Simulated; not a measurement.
NiBi: ↑↓ start, q = (0, 0, 0), 4 atoms

Consider NiBi in the NiAs type structure (space group P6_3/mmc, No. 194; a = 4.107 Å, c = 5.166 Å; non-magnetic; a cell from a computed database, its experimental status unchecked).

Modification: the moments start antiparallel in the pattern ↑↓ in a 4-atom cell (no doubling), and the cell is relaxed again.

The values are results of PBEsol (PAW; 420 eV plane waves; no SOC), not measurements. Γ-centred 13×13×9 mesh, Fermi–Dirac width 0.05 eV.

```json
[
 {"quantity": "volume per atom", "base": "18.86 Å³", "changed": "18.86 Å³", "shift": "0.00 Å³"},
 {"quantity": "lattice parameter a", "base": "4.107 Å", "changed": "4.107 Å", "shift": "+0.0006 Å"},
 {"quantity": "c/a ratio", "base": "1.258", "changed": "1.257", "shift": "-0.0004"},
 {"quantity": "space group (of the atoms, moments ignored)", "base": "P6_3/mmc (No. 194)", "changed": "P6_3/mmc (No. 194)", "shift": "–"},
 {"quantity": "shortest interatomic distance", "base": "2.583 Å", "changed": "2.582 Å", "shift": "-0.0005 Å"},
 {"quantity": "energy relative to the base (σ→0) (to 0.01 eV)", "base": "0.00 eV/atom", "changed": "0.00 eV/atom", "shift": "0.00 eV/atom"},
 {"quantity": "band gap", "base": "zero", "changed": "zero", "shift": "–"}
]
```

No phonon test of stability was made. Starting moments died away for both the ↑↓ start and the base; another magnetic solution may exist. The final runs are not spin-polarised. Both describe the same non-magnetic state, so the tiny shifts in the cell and distances are relaxation noise, not an effect of magnetic order.
